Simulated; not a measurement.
A computed series for Cr2GaC: response to strain

The parent structure is Cr2GaC (space group P6_3/mmc, No. 194; non-magnetic; a cell from a computed database, its experimental status unchecked).

```
CELL_PARAMETERS angstrom
      2.83155     0.00000     0.00000
     -1.41578     2.45219     0.00000
      0.00000     0.00000    12.38269
ATOMIC_POSITIONS crystal
  Cr 0.33333 0.66667 0.08499
  Cr 0.66667 0.33333 0.91501
  Cr 0.66667 0.33333 0.58499
  Cr 0.33333 0.66667 0.41501
  Ga 0.33333 0.66667 0.75000
  Ga 0.66667 0.33333 0.25000
  C  0.00000 0.00000 0.50000
  C  0.00000 0.00000 0.00000
```

Cartesian axes are those of the cell as printed.

Strains are applied to the cell and any free atomic positions relax; under stress the whole cell relaxes.

All numbers come from PBEsol (PAW; 420 eV plane waves; no spin-orbit coupling).

Notes on the quantities. energy relative to the base: free energy F.

```tsv
variant	largest internal atomic displacement	volume per atom	energy relative to the base
base	–	10.75 Å³	0 meV/atom
isotropic strain −2.78 %	0.035 Å	9.88 Å³	+53 meV/atom
isotropic strain +2.85 %	0.047 Å	11.69 Å³	+44 meV/atom
uniaxial strain ε_yy = −3.33 %	0.023 Å	10.39 Å³	+14 meV/atom
uniaxial stress, 1 GPa compression along z	–	10.73 Å³	+0.1 meV/atom
```

Without a gap, meshes like the base's 19×19×4 leave anisotropic stresses uncertain by several tenths of a GPa, and small strain energies with them. Beyond what the load breaks, stability against distortions was not tested. Starting moments died away, wholly or in part, for the base; another magnetic solution may exist. All final runs are without spin polarisation. Cr2GaC has a high density of states at the Fermi level and may be magnetic at this level.
